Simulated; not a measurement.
HgSe (model structure, started from the tenorite type, C2/c, No. 15, 4 atoms in the cell): volume per atom by level of theory

No measured value is used here.

Question: Put these levels in order of the volume per atom that they give for HgSe (model structure, started from the tenorite type, C2/c, No. 15, 4 atoms in the cell), smallest first: PBE, PBE-D3(BJ), PBEsol.

Answer: PBEsol (25.68 Å³/atom), PBE-D3(BJ) (26.15 Å³/atom), PBE (32.00 Å³/atom)

Density-functional levels without +SOC have no spin–orbit coupling. The program's density-functional and Hartree–Fock values are scalar-relativistic unless marked +SOC, with PAW data made under PBE.

A model structure was made by putting elements into a prototype or built by hand; it is no filed structure, need not be a known phase, and can be a saddle point held by its symmetry.
